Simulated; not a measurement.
**A constructed model of the (111) surface of fcc Ag, a layer of V in place of the third plane (bottom of the slab: a bare face, its two planes held)**

These are PBE (plane waves to 420 eV, PAW) values and carry that method's errors.

Slab: 6 atoms, 12.1 Å thick at the start with caps and adatoms (thin: gaps and levels are the slab's own); k 15x15x1, smearing 0.1 eV, dipole-corrected; 2 atoms held, the rest relaxed; held to the start's symmetry, so lower structures may exist; spin-polarised, ending with about 0.7 μB a cell; orders that need a larger cell were not tried, no spin-orbit, no U. In PBE it is, or lies within 0.01 eV a 1x1 cell of, the lowest of the 2 structures of its composition computed so far; subsurface sites and larger cells were not tried.

The work function of the top face comes out as 4.27 eV and the energy released by relaxation comes out as 0.097 eV. The magnetic moment of the cell is 0.66 μB and the cost is about 7 core-minutes (a rough figure).
